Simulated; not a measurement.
**Response to strain in PbF2**

The reference is PbF$_{2}$ in the fluorite structure (space group Fm-3m, No. 225; a = 5.899 Å). Axes: x, y, z lie along the cube axes.

Strains are applied to the cell and any free atomic positions relax; under biaxial strain the out-of-plane vector relaxes too.

Levels (PAW): PBEsol (420 eV, no SOC); r2SCAN (500 eV, no SOC); HSE06 (420 eV, no spin-orbit coupling).

Band gaps by level, all at the geometries relaxed with PBEsol:

| case | PBEsol | r2SCAN | HSE06 |
|---|---|---|---|
| base | 4.31 eV | 4.93 eV | 5.72 eV |
| biaxial strain +1.05 %, plane normal [110], relaxed out of plane | 4.28 eV | 4.91 eV | 5.71 eV |
| biaxial strain +1.80 %, plane normal [110], relaxed out of plane | 4.25 eV | – | 5.68 eV |
| biaxial strain +2.65 %, plane normal [111], relaxed out of plane | 4.30 eV | 4.92 eV | 5.73 eV |
| isotropic strain +0.80 % | 4.31 eV | 4.93 eV | 5.74 eV |
| isotropic strain +1.57 % | 4.31 eV | 4.94 eV | 5.76 eV |

The two [110] biaxial cases were relaxed in a doubled cell and then solved in the primitive one; the [111] case was relaxed in the primitive cell. Single points use the geometry relaxed with PBEsol. The hybrid gap comes from the SCF mesh plus the semilocal run's edge points and a few special points and is an upper bound. At +1.05 % [110] strain the valence-band top was read at a k-mesh point near W, while the unstrained crystal has it exactly at W; the gaps in that row are therefore upper bounds at every level, and their small changes from the base may be off by as much as the changes themselves. The +1.80 % [110] case has the same symmetry and a k-mesh that also misses W, so its gaps may be somewhat too high as well. With Pb present, leaving out spin-orbit coupling can change the band edges. No phonon test of stability was made.
